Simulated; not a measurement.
# InSe: two In–Se half-layers a cell, second turned by 180° and shifted by a/√3 one way, start P6_3mc

Base system: InSe in the beta-GaS type structure (space group P6_3/mmc, No. 194; a = 3.953 Å, c = 16.309 Å; layered, stacked along the Cartesian z axis).

Now apply this change: each Se–In–In–Se layer is cut through its In–In bonds, and the In–Se half-layers are restacked (two half-layers a cell, second turned by 180° and shifted by a/√3 one way, start P6_3mc; a/√3 is a third of the long diagonal of a hexagonal layer's cell, and shifts in brackets are in units of the in-plane vectors) and relaxed. The cell ends in the NiAs type (P6_3/mmc), which is no longer layered: each In has six Se neighbours, and the In–In bonds of the base are gone. The shifts below are thus those of a change of bonding, not of stacking alone.

All numbers come from PBEsol-D3(BJ), no spin-orbit coupling, earlier PAW set. k-mesh 14×14×7 (Γ-centred); smearing 0.05 eV (Fermi–Dirac), for the changed cell.

```tsv
quantity	base	changed	shift
volume per atom	27.59 Å³	23.67 Å³	-3.92 Å³
density	5.83 g/cm³	6.80 g/cm³	+0.97 g/cm³
shortest interatomic distance	4.958 bohr	5.442 bohr	+0.4845 bohr
energy relative to the base (σ→0) (to 0.01 eV only: unlike meshes or grids)	0.00 eV/atom	+0.02 eV/atom	+0.02 eV/atom
band gap (an upper bound: an edge found on the path is not a true extremum; the base alone)	0.43 eV	zero	–
```

Whether these cells are dynamically stable was not tested. All final runs are without spin polarisation.
